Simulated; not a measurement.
# CoSi2: Si on a Co site (antisite), symmetric start

The reference is a 24-atom supercell of CoSi2 (space group Fm-3m, No. 225; a = 5.3597 Å; non-magnetic) at its relaxed geometry.

Perturbation: a neutral Si on a Co site (antisite), symmetric start, atoms relaxed at fixed cell.

Calculations: PBE, no SOC. Γ-centred 6×6×6 mesh, Fermi–Dirac width 0.05 eV.

| quantity | base | changed | shift |
|---|---|---|---|
| pressure | 0.0 GPa | 5.0 GPa | +4.95 GPa |
| total moment of the cell | – | 0.0 μB | – |
| largest displacement of a host atom from its site in the perfect cell | – | 0.14 Å | – |
| mean distance from the defect site to its nearest host atoms | 2.32 Å | 2.46 Å | +0.14 Å |

Final structure:

```yaml
crystal:
  lattice:
    - [0.00000, 5.35966, 5.35966]
    - [5.35966, 0.00000, 5.35966]
    - [5.35966, 5.35966, 0.00000]
  atoms:
    - { symbol: Si, position: [0.00000, 0.00000, 0.00000] }
    - { symbol: Co, position: [0.00000, 0.00000, 0.50000] }
    - { symbol: Co, position: [0.00000, 0.50000, 0.00000] }
    - { symbol: Co, position: [0.00000, 0.50000, 0.50000] }
    - { symbol: Co, position: [0.50000, 0.00000, 0.00000] }
    - { symbol: Co, position: [0.50000, 0.00000, 0.50000] }
    - { symbol: Co, position: [0.50000, 0.50000, 0.00000] }
    - { symbol: Co, position: [0.50000, 0.50000, 0.50000] }
    - { symbol: Si, position: [0.13270, 0.13270, 0.13270] }
    - { symbol: Si, position: [0.13270, 0.13270, 0.60191] }
    - { symbol: Si, position: [0.13270, 0.60191, 0.13270] }
    - { symbol: Si, position: [0.13035, 0.62322, 0.62322] }
    - { symbol: Si, position: [0.60191, 0.13270, 0.13270] }
    - { symbol: Si, position: [0.62322, 0.13035, 0.62322] }
    - { symbol: Si, position: [0.62322, 0.62322, 0.13035] }
    - { symbol: Si, position: [0.62322, 0.62322, 0.62322] }
    - { symbol: Si, position: [0.37678, 0.37678, 0.37678] }
    - { symbol: Si, position: [0.37678, 0.37678, 0.86965] }
    - { symbol: Si, position: [0.37678, 0.86965, 0.37678] }
    - { symbol: Si, position: [0.39809, 0.86730, 0.86730] }
    - { symbol: Si, position: [0.86965, 0.37678, 0.37678] }
    - { symbol: Si, position: [0.86730, 0.39809, 0.86730] }
    - { symbol: Si, position: [0.86730, 0.86730, 0.39809] }
    - { symbol: Si, position: [0.86730, 0.86730, 0.86730] }
```

Other magnetic orders, which the real material may have, were not ruled out. In so small a cell the defect repeats every few ångströms: this is an ordered compound, not a dilute defect. The defect started on the symmetric site and kept its symmetry, so it may sit on a saddle. Starting moments died away, wholly or in part, for Si on a Co site (antisite) and the base; another magnetic solution may exist. Spin-polarised in the final run: Si on a Co site (antisite); the other runs are not. An odd electron count without spin: CoSi2. The defect cell is spin-polarised and ends with 0.0 μB.
